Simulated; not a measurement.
A user runs the unnamed code on BaIn (Cmcm, 8 atoms in the cell) and asks whether the run is sound. The aim is a self-consistent single point with DFT, PBEsol, plane waves, default PAW files made with PBE.

Cell that was meant: a = 7.7406 Å, b = 7.7406 Å, c = 5.6879 Å, α = 90.00°, β = 90.00°, γ = 113.92°.

Part of the input:

Unnamed-code input:
```yaml
    - { symbol: In, position_ang: [2.54875767, 0.99354806, 4.26590850] }
    - { symbol: In, position_ang: [5.89251433, -0.99354806, 1.42196950] }
kpoints:
  mp_grid: { grid: [1, 1, 1] }
hamiltonian:
  xc: pbesol
  pseudopotentials: { kind: paw }
scf:
  occupations: { method: fermi_dirac, width: 0.001 }
output:
  forces: true
  eigenvalues: true
```

Output, abridged:

```
WARN basis.ecutwfc = 420 eV, the default
WARN dft: RAYON_NUM_THREADS=1 ignored (pool sized by the plan → 1); use --threads N
   [... lines left out ...]
PAW frozen core: In, regenerated for the run's functional, and the local potential with it
Initial density: superposition of atomic densities (neutral atoms: chi_scale 0, normalization atom), corrected by the library's trained network
Initial wavefunctions: pseudopotential atomic-orbital guess
Eigensolver: davidson
Functional: x = pbesol(κ = 0.804, μ = 0.12345679012345678), c = pbesol(β = 0.046)
SCF iter   1: F=—  HF=-45554.665437 eV  |F-HF|=—  |Δ(HF+E_count)|=         —  Δρ=1.26e-2  dr2=9.63e-1  ethr=1.77e-3  ⟨swp⟩=10.0  Hψ=275  notcnv=0
all-band conjugate gradients solve this SCF's bands
preconditioner: auto → Resta (q_TF=auto, 2.226 Å⁻¹)
SCF iter   2: F=—  HF=-45554.504590 eV  |F-HF|=—  |Δ(HF+E_count)|=   1.61e-1  Δρ=7.87e-3  dr2=3.57e-1  ethr=1.05e-3  ⟨swp⟩=3.0  Hψ=76  notcnv=0  defer=1
   [... lines left out ...]
SCF iter   6: F=—  HF=-45554.448440 eV  |F-HF|=—  |Δ(HF+E_count)|=   2.94e-6  Δρ=2.20e-5  dr2=2.08e-6  ethr=3.55e-8  ⟨swp⟩=4.0  Hψ=119  notcnv=0  defer=1
SCF iter   7: F=—  HF=-45554.448441 eV  |F-HF|=—  |Δ(HF+E_count)|=   1.06e-6  Δρ=6.94e-6  dr2=3.38e-7  ethr=2.27e-9  ⟨swp⟩=2.0  Hψ=107  notcnv=0  defer=1
SCF iter   8: F=-45554.448441 eV  HF=-45554.448441 eV  |F-HF|=2.75e-9  |Δ(HF+E_count)|=   1.79e-8  Δρ=2.03e-6  dr2=2.56e-8  ethr=1.09e-10  ⟨swp⟩=12.0  Hψ=291  notcnv=0
SCF 1 converged in 8 iterations: F = -45554.448441 eV  dr2 = 2.56e-8
Free energy (F): -45554.448441 eV
Internal energy: -45554.448441 eV  (E = F + TS)
E sigma→0 (E₀):  -45554.448441 eV
Fermi energy:    8.150484 eV
--- Forces (eV/Å), atoms counted from 1 ---
  atom   1  Ba    -0.00000000     0.48971948    -0.00000000
  atom   2  Ba    -0.00000000    -0.48971948     0.00000000
  atom   3  Ba    -0.00000000     0.49983427     0.00000000
  atom   4  Ba    -0.00000000    -0.49983427    -0.00000000
  atom   5  In     0.28678796    -0.78229210     0.00000000
  atom   6  In    -0.28678796     0.78229210    -0.00000000
  atom   7  In     0.28678796     0.78229210    -0.00000000
  atom   8  In    -0.28678796    -0.78229210     0.00000000
--- Stress (GPa, compression-positive) ---
       -8.313219       0.000000       0.000000
        0.000000      -2.084661       0.000000
        0.000000       0.000000      -0.557914
  P = ⅓ Tr σ = -3.6519 GPa (-36.519 kbar)
  The stress holds the Pulay correction. Without it, at fixed plane waves, as pw.x and ABINIT print it: P = -3.6626 GPa
```

Task: Is anything amiss in this input, and did it matter?

Result: The run is not sound. The fault is a very narrow smearing on a coarse mesh in a metal. The only k-point is Γ, where a gap of 0.25 eV parts the full levels from the empty ones. The metal is thus treated as an insulator, and its Fermi surface is not sampled at all. To fix it, use a denser mesh with a moderate width. The run converged in 8 iterations without an error; against the sound input the free energy goes up by 162 meV/atom, the pressure goes from -2.64 to -3.65 GPa and the largest force goes from 0.213 to 0.833 eV/Å.

The sound input it was made from differs as follows (other fixes are possible):
```diff
-  mp_grid: { grid: [1, 1, 1] }
+  mp_grid: { grid: [3, 3, 4] }
-  occupations: { method: fermi_dirac, width: 0.001 }
+  occupations: { method: fermi_dirac, width: 0.136 }
```

With that input, the run converged in 7 iterations: free energy E − TS (on the zero of these files) -45555.7436 eV; Fermi level (on the code's own zero) 8.03 eV; pressure -2.64 GPa; largest force (vector length) 0.213 eV/Å (DFT, PBEsol, plane waves, default PAW files made with PBE).

On the sound input: the starting cell comes from a database of computed structures (which also holds hypothetical and non-ambient phases and stackings), without a prior relaxation at this level. Its lattice was rescaled by a random factor within 2.5 % of one. The unnamed code's pressure includes its estimate of the finite-basis (Pulay) stress.
